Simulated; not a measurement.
Results of LDA (plane waves, PAW) for Be3N2 (Ia-3, No. 206).

Run with plane-wave cutoff 520 eV, 6×6×6 k mesh, Fermi–Dirac smearing 0.01 eV, scalar-relativistic PAW data made under PBE.

Pressure at four volumes; x = ln(V/6.480 Å³). One pressure is withheld.

```csv
V (Å³/atom),x,P (GPa)
6.221,-0.0408,10.26
6.480,0.0000,-0.01
6.610,0.0199,-4.47
6.739,0.0392,?
```

Problem. Pass a parabola P(x) through the three rows shown, estimate the bulk modulus and its pressure derivative near zero pressure, and predict the withheld pressure.

Solution. Slopes between the rows: (-0.01 − (10.26))/(0.0000 − (-0.0408)) = -251.72 and (-4.47 − (-0.01))/(0.0199 − (0.0000)) = -224.12 GPa. Their difference over the span 0.0607 is c = 27.60/0.0607 = 454.7 GPa, so P(x) = 10.26 + (-251.72)(x − (-0.0408)) + 454.7 (x − (-0.0408))(x − (0.0000)). At the middle row B = −dP/dx = −[-251.72 + 454.7 × 0.0408] = 233.2 GPa, and B′ = dB/dP = 2c/B = 3.9. At x = 0.0392 the parabola gives -8.45 GPa; the run gives -8.54 GPa. The Birch–Murnaghan fit to the energies at all volumes has B0 = 234 GPa and B′ = 3.6. Most of the differences in B′ and in the predicted pressure come from the rounding of the volumes, and so of x, in the table: curvature from closely spaced points is sensitive to the last digit.

The program is an electronic-structure code.
